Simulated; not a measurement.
Start from ZnS in the zinc blende structure (space group F-43m, No. 216; a = 5.4435 Å). Axes: x, y, z lie along the cube axes.

All numbers come from PBE (PAW, no spin-orbit coupling), earlier PAW set.

It is then changed as follows: tensor shear ε_xy = −1.38 % (engineering shear γ = -0.0276), atoms relaxed at fixed cell.

Task: Predict the stress tensor and what it implies for the stiffness.

Result: Stress of the strained cell less that of the base (GPa, compression positive):
```
   0.01    1.27    0.00
   1.27    0.01    0.00
   0.00    0.00    0.00
```

Then −Δσ/γ with γ = 2ε = -0.0276 gives secant stiffness values (nonlinear terms included at this strain): C66 ≈ 46 GPa.

Whether these cells are dynamically stable was not tested.
